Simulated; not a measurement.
**A computed series for ZnF2: response to strain**

Start from ZnF2 in the rutile structure (space group P4_2/mnm, No. 136).

```
ZnF2
1.0
    4.80114     0.00000     0.00000
    0.00000     4.80114     0.00000
    0.00000     0.00000     3.17490
Zn F
2 4
Direct
  0.00000   0.00000   0.00000
  0.50000   0.50000   0.50000
  0.30440   0.30440   0.00000
  0.80440   0.19560   0.50000
  0.19560   0.80440   0.50000
  0.69560   0.69560   0.00000
```

Cartesian axes are those of the cell as printed.

Strains are applied to the cell and any free atomic positions relax.

Computed with plane-wave PAW DFT at the PBE level (unnamed code 420 eV), no spin-orbit coupling.

Notes on the quantities. pressure: mean of the normal stresses, compression positive.

```csv
case,pressure,electron mass,volume per atom
base,0.00 GPa,"0.41 mₑ along c, 0.45 mₑ across (at Γ)",12.20 Å³
uniaxial strain ε_xx = +0.60 %,-0.53 GPa,"0.41 mₑ along z, 0.45 mₑ across (at Γ)",12.27 Å³
uniaxial strain ε_xx = +1.20 %,-1.04 GPa,"0.41 mₑ along z, 0.45 mₑ across (at Γ)",12.34 Å³
uniaxial strain ε_xx = +1.80 %,-1.52 GPa,"0.40 mₑ along z, 0.45 mₑ across (at Γ)",12.42 Å³
uniaxial strain ε_xx = +2.40 %,-1.99 GPa,"0.41 mₑ along z, 0.45 mₑ across (at Γ)",12.49 Å³
uniaxial strain ε_xx = +3.00 %,-2.43 GPa,"0.41 mₑ along z, 0.45 mₑ across (at Γ)",12.56 Å³
```

The levels and masses belong to the bands next to the band gap. Effective masses come from finite differences of ±0.01 Å⁻¹. Stability against distortions was not tested.
